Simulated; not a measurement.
Take Ca in the fcc (Cu type) structure (space group Fm-3m, No. 225; a = 5.456 Å; relaxed with 0.1 eV smearing) as the base.

One thing is altered: an isotropic linear strain of −3.17 %; the atoms relax in the strained cell.

Levels (PAW): PBEsol (420 eV, no spin-orbit coupling); r2SCAN (500 eV, no spin-orbit coupling).

The geometry is relaxed with PBEsol.

| Item | Value |
|---|---|
| PBEsol pressure | 2.0 GPa |

Question: What does r2SCAN give at this geometry for the pressure?

Answer: The pressure rises by 1.6 GPa, from 2.0 GPa to 3.6 GPa.

Single points use the geometry relaxed with PBEsol. Their cutoffs differ, which shifts pressures a little. No phonon test of stability was made.
